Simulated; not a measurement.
Consider Fe3Pt in the Cu3Au type structure (space group Pm-3m, No. 221; ferromagnetic).

```yaml
crystal:
  lattice:
    - [3.67082, 0.00000, 0.00000]
    - [0.00000, 3.67082, 0.00000]
    - [0.00000, 0.00000, 3.67082]
  atoms:
    - { symbol: Fe, position: [0.00000, 0.50000, 0.50000] }
    - { symbol: Fe, position: [0.50000, 0.00000, 0.50000] }
    - { symbol: Fe, position: [0.50000, 0.50000, 0.00000] }
    - { symbol: Pt, position: [0.00000, 0.00000, 0.00000] }
```

Level of theory: PBEsol (plane waves to 420 eV, PAW, spin-orbit coupling left out).

Base values:

| Item | Value |
|---|---|
| Volume per atom | 12.37 Å³ |
| Band gap | zero |

Modification: a hydrostatic pressure of 7.5 GPa.

Task: Predict the new volume per atom.

Result: The volume per atom shrinks by 0.444 Å³ (12.37 Å³ → 11.92 Å³).

Task: What does the calculation give for the band gap after the change?

Result: The band gap is still zero.

The magnetic state is the one reached from the starting moments; the real material's order can differ, and small cells can't hold many antiferromagnetic ones. Load acts through the strain it causes; cell and atoms are relaxed under it. Stability against distortions was not tested. No other phases were tried under pressure.

The program is a first-principles code.
